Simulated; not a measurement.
We consider AlB2-type YB2, described by PBE-D3(BJ) (plane waves, PAW).

Run with plane-wave cutoff 500 eV, scalar-relativistic PAW data made under PBE.

Computed at the level's own relaxed cell.

Task: What does this level give for the equilibrium volume per atom, equilibrium lattice constant a and c axis length?

Result: 
equilibrium volume per atom: 11.79 Å³/atom
equilibrium lattice constant a: 3.266 Å
c axis length: 3.829 Å

The computed numbers hold no vibrational or temperature effects.

Cost on a shared machine: around 60 core-seconds (rough).

The program is a code for electronic structure.
